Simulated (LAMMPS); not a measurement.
System: a symmetric tilt boundary about [001] in Ni (fcc), boundary plane (940) of one grain on (9-40) of the other.

Computed with classical force field (static), pair style eam/alloy, file NiAlH_jea.eam.alloy; code LAMMPS.

Starting crystal:

```cif
data_Ni4
_chemical_formula_sum 'Ni4'
_space_group_name_H-M_alt 'Fm-3m'
_space_group_IT_number 225
_space_group_name_Hall '-F 4 2 3'
_cell_length_a 3.52000
_cell_length_b 3.52000
_cell_length_c 3.52000
_cell_angle_alpha 90.000
_cell_angle_beta 90.000
_cell_angle_gamma 90.000
loop_
_atom_site_label
_atom_site_type_symbol
_atom_site_symmetry_multiplicity
_atom_site_Wyckoff_symbol
_atom_site_fract_x
_atom_site_fract_y
_atom_site_fract_z
_atom_site_occupancy
Ni1 Ni 4 a 0.00000 0.00000 0.00000 1
```

What does the simulation give for the boundary energy (lowest found)?

boundary energy (lowest found): 1.26 J/m².
